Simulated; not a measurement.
Terminations of the (112) surface of silicon, measured from the surface '1 pair of surface atoms bonded, H on every dangling bond'. Atoms come from or go to: Cl: ½ Cl2(g), H: ½ H2(g). ΔE is the energy of forming the row's surface from that one (negative: more stable at these reservoirs); the vacuum level's shift is aligned on the shared bottom. No zero-point or thermal terms. These are constructed structures in small cells; real faces may alloy, dewet or reconstruct in larger ones, and not all known structures of the face are among them. Slabs of about 15 Å with all that they carry, Fermi-Dirac smearing of 0.025 eV. Bottom of the slabs: built like the top, H on every dangling bond, free. Relaxed from the named starts with such symmetry as they have, on meshes of like density; energies extrapolated to zero smearing; no spin-orbit coupling, no U. Spin-polarised runs, if any, are marked in brackets, and their order is one that fits the cell; the others ran without spin. Where a second, spin-polarised start was run, the lower counts. A dash marks a value that is undefined for that row (no clear gap, or no work function of a gapped slab) or was not read reliably on its mesh.

These are PBE (plane waves to 420 eV, PAW) values and carry that method's errors.

| surface | atoms added per 1x1 | ΔE per 1x1 (eV) | slab gap (eV) | shift of the vacuum level (eV) |
|---|---|---|---|---|
| 1 pair of surface atoms bonded, H on every dangling bond (like top atoms buckled by 0.4 Å) | none | 0.00 | 1.11 | 0.00 |
| 1 pair of surface atoms bonded, no caps | -3 H | 2.73 | – | 0.36 |
| 1 pair of surface atoms bonded, H on all but both atoms of one pair (paired Si at depth 0.0 Å) | -1 H | 1.00 | – | 0.09 |
| 1 pair of surface atoms bonded, Cl on a one-bond Si at depth 0.0 Å, H on the other 5 dangling bonds | +0.5 Cl, -0.5 H | -0.80 | 1.11 | 0.37 |
| unpaired: 0 pairs of surface atoms bonded, no caps (1 Si–Si bonds formed; like top atoms buckled by 0.6 Å) [spin, 2.0 μB a cell] | -3 H | 2.85 | – | 0.22 |
| 1 pair of surface atoms bonded, Cl on a one-bond Si at depth 1.1 Å, H on the other 5 dangling bonds (like top atoms buckled by 0.3 Å) | +0.5 Cl, -0.5 H | -0.80 | 1.10 | 0.23 |
| 1 pair of surface atoms bonded, Cl on a paired Si at depth 0.0 Å, H on the other 5 dangling bonds | +0.5 Cl, -0.5 H | -0.79 | 1.11 | 0.30 |
| 1 pair of surface atoms bonded, Cl on both atoms of one pair (paired Si at depth 0.0 Å), H elsewhere | +1 Cl, -1 H | (withheld) | 1.10 | 0.51 |

Problem. What belongs in the gaps?

Solution. 
- 1 pair of surface atoms bonded, Cl on both atoms of one pair (paired Si at depth 0.0 Å), H elsewhere, ΔE per 1x1 (eV): -1.56
